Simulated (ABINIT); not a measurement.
**A self-consistent single point of NiPbF6 (R-3, 8 atoms in the cell) with ABINIT**

Computed with PBEsol, norm-conserving pseudopotentials (PseudoDojo nc-sr-04 PBEsol standard) (plane waves; ABINIT).

Input as run:

```
# NiPbF6, PseudoDojo nc-sr-04 PBEsol standard
pp_dirpath "./"
pseudos "Ni.upf, Pb.upf, F.upf"
acell 10.6896669138 10.6896669138 10.6896669138
rprim
         0.4564244825    0.2635167978    0.8498444499
        -0.4564244825    0.2635167978    0.8498444499
        -0.0000000000   -0.5270335956    0.8498444499
natom 8
ntypat 3
znucl 28 82 9
typat 1 2 3 3 3 3 3 3
xcart
         0.0000000000    0.0000000000    0.0000000000
        -0.0000000000    0.0000000000   13.6268311473
         1.4840044535   -2.9290760234   11.2967338667
        -1.4840044535    2.9290760234   15.9569284280
         1.7946520191    2.7497235678   11.2967338667
        -1.7946520191   -2.7497235678   15.9569284280
        -3.2786564727    0.1793524556   11.2967338667
         3.2786564727   -0.1793524556   15.9569284280
ecut 49
ixc -116133
nsppol 2
spinat
      0 0 2
      0 0 0
      0 0 0
      0 0 0
      0 0 0
      0 0 0
      0 0 0
      0 0 0
occopt 3
tsmear 0.02 eV
nband 48
kptopt 1
ngkpt 3 3 3
nshiftk 1
shiftk 0 0 0
nstep 50
toldfe 1.0e-09
prtwf 0
prtden 0
prtvol 1
```

Log, with long lists cut:

```
 Symmetries : space group R-3 (#148); Bravais hR (rhombohedral)

 -outvars: echo values of preprocessed input variables --------
            acell      1.0689666914E+01  1.0689666914E+01  1.0689666914E+01 Bohr
             ecut      4.90000000E+01 Hartree
              ixc     -116133
         kptrlatt        3    0    0      0    3    0      0    0    3
          kptrlen      2.92741541E+01
            natom           8
            nband          48
            ngfft          72      72      72
             nkpt           6
           nspden           2
           nsppol           2
            nstep          50
             nsym           6
           ntypat           3
           occopt           3
            rprim      4.5642448250E-01  2.6351679780E-01  8.4984444990E-01
                      -4.5642448250E-01  2.6351679780E-01  8.4984444990E-01
                      -0.0000000000E+00 -5.2703359560E-01  8.4984444990E-01
          spgroup         148
           spinat      0.0000000000E+00  0.0000000000E+00  2.0000000000E+00
                       0.0000000000E+00  0.0000000000E+00  0.0000000000E+00
                       0.0000000000E+00  0.0000000000E+00  0.0000000000E+00
                       0.0000000000E+00  0.0000000000E+00  0.0000000000E+00
                       0.0000000000E+00  0.0000000000E+00  0.0000000000E+00
                       0.0000000000E+00  0.0000000000E+00  0.0000000000E+00
                       0.0000000000E+00  0.0000000000E+00  0.0000000000E+00
                       0.0000000000E+00  0.0000000000E+00  0.0000000000E+00
           toldfe      1.00000000E-09 Hartree
           tsmear      7.34986508E-04 Hartree
            typat      1  2  3  3  3  3  3  3
             xred      0.0000000000E+00  0.0000000000E+00  0.0000000000E+00
                       5.0000000000E-01  5.0000000000E-01  5.0000000000E-01
                       3.9328000000E-01  8.9119999999E-02  7.6110999999E-01
   [... lines left out ...]
                       9.1088000000E-01  2.3889000001E-01  6.0672000000E-01
            znucl       28.00000   82.00000    9.00000

== DATASET  1 ==================================================================

 Real(R)+Recip(G) space primitive vectors, cartesian coordinates (Bohr,Bohr^-1):
 R(1)=  4.8790257  2.8169068  9.0845541  G(1)=  0.1024795  0.0591666  0.0366923
 R(2)= -4.8790257  2.8169068  9.0845541  G(2)= -0.1024795  0.0591666  0.0366923
 R(3)=  0.0000000 -5.6338136  9.0845541  G(3)=  0.0000000 -0.1183331  0.0366923
 Unit cell volume ucvol=  7.4913562E+02 bohr^3
 Angles (23,13,12)=  5.43132509E+01  5.43132509E+01  5.43132509E+01 degrees

 getcut: wavevector=  0.0000  0.0000  0.0000  ngfft=  72  72  72
         ecut(hartree)=     49.000   => boxcut(ratio)=   2.13750

12 -116133 2 -1 1356                          pspcod,pspxc,lmax,lloc,mmax
     nproj     2     2     2     0

12 -116133 3 -1 1672                          pspcod,pspxc,lmax,lloc,mmax
     nproj     3     2     2     1

12 -116133 2 -1 832                           pspcod,pspxc,lmax,lloc,mmax
     nproj     2     2     1     0

   6.32485124E+03                                ecore*ucvol(ha*bohr**3)

_setup2: Arith. and geom. avg. npw (full set) are   12274.481   12274.461
--- !BeginCycle
solver: {iscf: 7, nstep: 50, nline: 4, wfoptalg: 0, }
tolerances: {toldfe: 1.00E-09, }
...

     iter   Etot(hartree)     deltaE(h) residm    vres2    magn
 ETOT  1  -375.84850684984    -3.76E+02 3.30E-01 1.52E+05 0.817
 ETOT  2  -369.55253899665     6.30E+00 3.48E-01 4.43E+05 0.018
 ETOT  3  -381.11848890780    -1.16E+01 9.78E-02 1.12E+05 0.176
 ETOT  4  -382.08225719331    -9.64E-01 8.19E-02 8.32E+04 0.396
 ETOT  5  -383.05282074018    -9.71E-01 1.64E-02 4.78E+04 0.236
 ETOT  6  -383.43280016348    -3.80E-01 8.70E-03 3.71E+04 0.329
   [... 21 lines left out ...]
 ETOT 28  -384.79590595436    -8.61E-08 3.01E-04 1.78E-04 2.001
 ETOT 29  -384.79590596067    -6.31E-09 3.99E-04 7.57E-05 2.001
 ETOT 30  -384.79590596320    -2.53E-09 3.28E-04 3.12E-05 2.001
 ETOT 31  -384.79590596419    -9.91E-10 3.07E-04 3.53E-06 2.001
 ETOT 32  -384.79590596430    -1.08E-10 2.45E-04 3.53E-07 2.001
 At SCF step   32, etot is converged :
  for the second time, diff in etot=  1.083E-10 < toldfe=  1.000E-09

 Cartesian components of stress tensor (hartree/bohr^3)
  sigma(1 1)=  1.44447230E-04  sigma(3 2)=  0.00000000E+00
  sigma(2 2)=  1.44447233E-04  sigma(3 1)=  0.00000000E+00
  sigma(3 3)=  1.53232443E-04  sigma(2 1)=  0.00000000E+00

 Integrated electronic and magnetization densities in atomic spheres:
 Radius=ratsph(iatom), smearing ratsm=  0.0000. Diff(up-dn)=approximate z local magnetic moment.
 Atom    Radius    up_density   dn_density  Total(up+dn)  Diff(up-dn)
    1   2.00000     7.166427     8.857626     16.024053    -1.691199
    2   2.00000     4.970690     4.967878      9.938568     0.002812
    3   2.00000     3.475176     3.527609      7.002785    -0.052433
    4   2.00000     3.475176     3.527609      7.002785    -0.052433
    5   2.00000     3.475176     3.527609      7.002785    -0.052433
    6   2.00000     3.475176     3.527609      7.002785    -0.052433
    7   2.00000     3.475176     3.527609      7.002785    -0.052433
    8   2.00000     3.475176     3.527609      7.002785    -0.052433
  Sum:             32.988173    34.991157     67.979330    -2.002984
 Total magnetization (from the atomic spheres):            -2.002984
 Total magnetization (exact up - dn):                      -2.001327

 ----iterations are completed or convergence reached----

 reduced coordinates (array xred) for    8 atoms
       0.000000000000      0.000000000000      0.000000000000
       0.500000000000      0.500000000000      0.500000000000
       0.393280000000      0.089119999999      0.761109999995
       0.606720000000      0.910880000001      0.238890000005
       0.761109999995      0.393280000000      0.089119999999
       0.238890000005      0.606720000000      0.910880000001
       0.089119999999      0.761109999995      0.393280000000
       0.910880000001      0.238890000005      0.606720000000
 cartesian forces (eV/Angstrom) at end:
    1     -0.00000000000000    -0.00000000000000    -0.00000000000000
    2     -0.00000000000000    -0.00000000000000    -0.00000000000000
   [... lines left out ...]
 Fermi (or HOMO) energy (hartree) =   0.04572   Average Vxc (hartree)=  -0.36353
   [... lines left out ...]
   1.00000    1.00000    1.00000    1.00000    1.00000    1.00000    1.00000    1.00000
   1.00000    1.00000    1.00000    1.00000    1.00000    1.00000    1.00000    1.00000
   1.00000    1.00000    1.00000    1.00000    1.00000    1.00000    1.00000    1.00000
   1.00000    1.00000    1.00000    1.00000    1.00000    1.00000    0.01791    0.00000
   0.00000    0.00000    0.00000    0.00000    0.00000    0.00000    0.00000    0.00000
 prteigrs : prtvol=0 or 1, do not print more k-points.

--- !EnergyTerms
comment             : Components of total free energy in Hartree
kinetic             :  2.10592678170418E+02
hartree             :  1.37620136637530E+02
xc                  : -7.29409081264994E+01
Ewald energy        : -2.13284755062557E+02
psp_core            :  8.44286543270552E+00
local_psp           : -4.02188755549627E+02
non_local_psp       : -5.30371608307588E+01
internal            : -3.84795899328789E+02
'-kT*entropy'       : -6.63551084656139E-06
total_energy        : -3.84795905964299E+02
total_energy_eV     : -1.04708291049510E+04
band_energy         : -3.94099467419763E+01
...

-Cartesian components of stress tensor (GPa)         [Pressure= -4.3359E+00 GPa]
- sigma(1 1)=  4.24978351E+00  sigma(3 2)=  0.00000000E+00
- sigma(2 2)=  4.24978360E+00  sigma(3 1)=  0.00000000E+00
- sigma(3 3)=  4.50825335E+00  sigma(2 1)=  0.00000000E+00

 Calculation completed.
```

The run converged in 32 iterations.

The starting cell comes from a database of computed structures (which also holds hypothetical and non-ambient phases and stackings), without a prior relaxation at this level. Its lattice was rescaled by a random factor within 2.5 % of one. With one magnetic atom in the cell only a parallel order is possible. With a pressure of about -4 GPa the cell is away from its equilibrium volume at this level.

Cost on one core of a shared machine: roughly 20 min.
